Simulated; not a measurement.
A geometry from early in the relaxation of the (100) surface of zinc-blende CuI in its 1x1 cell (cut with top plane Cu, bottom plane Cu), relaxed from an ideal cut (the real face may reconstruct), outermost plane spacing 1.52 Å in the ideal cut (one of several cuts of this face), with 1 Cu a cell over the bulk's ratio.

Host crystal: zinc-blende CuI, with a band gap (PBE, scalar-relativistic without spin-orbit coupling).

```yaml
crystal:
  lattice:
    - [4.29921, 0.00000, 0.00000]
    - [0.00000, 4.29921, 0.00000]
    - [0.00000, 0.00000, 28.50000]
  atoms:
    - { symbol: Cu, position: [0.50000, 0.50000, 0.28667] }
    - { symbol: I, position: [0.50000, 0.00000, 0.34000] }
    - { symbol: Cu, position: [0.00000, 0.00000, 0.39333] }
    - { symbol: I, position: [0.00000, 0.50000, 0.44667] }
    - { symbol: Cu, position: [0.50000, 0.50000, 0.50000] }
    - { symbol: I, position: [0.50000, 0.00000, 0.55333] }
    - { symbol: Cu, position: [0.00000, 0.00000, 0.60667] }
    - { symbol: I, position: [0.00000, 0.50000, 0.66000] }
    - { symbol: Cu, position: [0.50000, 0.50000, 0.71333] }
```

Slab: 9 atoms, Cu5I4, 12.2 Å thick at the start; k 6x6x1, smearing 0.025 eV, dipole-corrected; one frame; held to the start's symmetry, so lower structures may exist; spin-polarised from one start with parallel moments (other orders not tried), no spin-orbit, no U.

Task: Which of the free atoms feel forces over three tenths of the largest with PBE, and what are they?

Result: 

```tsv
atom	Fx (eV/Å)	Fy	Fz
I2	0.00	0.00	-0.46
I8	0.00	0.00	0.46
Cu1	0.00	0.00	0.40
Cu9	0.00	0.00	-0.40
```
